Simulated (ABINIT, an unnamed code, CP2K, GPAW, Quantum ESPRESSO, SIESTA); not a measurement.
**One structure in several programs: Tl (P6_3/mmc, 2 atoms in the cell)**

Self-consistent single point.

```
CELL_PARAMETERS angstrom
      3.56099     0.00000     0.00000
     -1.78050     3.08391     0.00000
      0.00000     0.00000     5.74933
ATOMIC_POSITIONS crystal
  Tl 0.33333 0.66667 0.25000
  Tl 0.66667 0.33333 0.75000
```

All programs got the same cell, k-point mesh and kind of occupations (in the unnamed code's words: kpoints.mp_grid.grid = 7 7 4; scf.occupations.method = gaussian; scf.occupations.width = 0.272 eV); potentials, basis and cutoffs are each program's usual ones.

```tsv
code	model	pressure (GPa)	k-points	cutoff
unnamed code	PBE, PAW files	0.00	24	default
CP2K	PBE, GPW, DZVP-MOLOPT-SR-GTH basis, GTH-PBE potentials (GTH_POTENTIALS)	0.53	99	grid 500 Ry
SIESTA	GGA PBE, numerical atomic orbitals TZP, PseudoDojo PBE standard norm-conserving potentials (rewritten from UPF to PSML)	0.18	102	grid 400 Ry
GPAW	PBE, GPAW PAW datasets PBE (gpaw-data 1.0.1)	-0.34	24	550 eV
Quantum ESPRESSO	PBE, PSlibrary PAW (PBE) pseudopotentials	-0.40	24	50 Ry
ABINIT	PBE, norm-conserving pseudopotentials (PseudoDojo nc-sr-05 PBE standard)	-0.10	24	816 eV
```

The spread over the programs that give each value: pressure within 0.93 GPa.

The starting cell comes from a database of computed structures (which also holds hypothetical and non-ambient phases and stackings), without a prior relaxation at this level. Its lattice was rescaled by a random factor within 2.5 % of one. On the unnamed code's run: Spin-orbit coupling is off.

### Question
Why do the programs differ, and what cannot be compared?

### Answer
Differences of this kind can come from the potentials, where these differ, and from what each basis and cutoff leave unconverged. The zero of total energies and Fermi levels follows the potentials and each program's conventions, so they are not compared here. CP2K and SIESTA use small atom-centred bases, whose incompleteness enters pressures, forces and empty levels differently from a plane-wave cutoff. The unnamed code's pressure is given at a fixed set of plane waves, as the other plane-wave codes print theirs. The programs reduce the same mesh by symmetry to different extents, which changes the work and not the result.

Left out of this page: Elk and FLEUR (not drawn, or without a comparable value).

The unnamed code is a program for electronic structure.

Keys are those of the unnamed code.
